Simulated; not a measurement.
Fermi-surface data of Li under load (space group R-3m)

Data:

```xyz
3
Lattice="1.4189 0.8192 6.8060 -1.4189 0.8192 6.8060 0.0000 -1.6384 6.8060" Properties=species:S:1:pos:R:3 pbc="T T T"
Li     0.0000     0.0000    15.8806
Li     0.0000     0.0000     4.5374
Li     0.0000     0.0000     0.0000
```

These are PBEsol, rigid bands (plane waves, PAW, scalar-relativistic) values and carry that method's errors. Condition of this run: hydrostatic pressure 5 GPa (the target of the relaxation; the stress in this run is 4.8 GPa along x and y and 5.5 GPa along z, so the load isn't fully hydrostatic and part of the anisotropy may come from that). Cell: cell and atoms relaxed with PBEsol, then loaded as said.

```json
{
 "density of states at the Fermi level": "1.37 states/(eV·cell), both spins",
 "bare Sommerfeld coefficient": "1.07 mJ/(mol of atoms·K²)",
 "drude_plasma_energy": "6.8 (x), 6.8 (y), 7.3 (z) eV",
 "root-mean-square Fermi velocity": "8.0e5 m/s",
 "resistivity times τ": "10.7 (x), 10.7 (y), 9.3 (z) ×10⁻²² Ω·m·s",
 "resistivity_times_mean_free_path": "8.8 (x), 8.8 (y), 8.0 (z) ×10⁻¹⁶ Ω·m²"
}
```

A metal at this level (no band gap); rigid bands, thermally averaged at 300 K, both spins. Spin-orbit coupling is left out. τ is one relaxation time for all states; the product of resistivity and mean free path takes one path for all states instead.

Li under load (space group R-3m) is not the form stable at room temperature and pressure; it is a metastable, high-pressure, high- or low-temperature or hypothetical form.
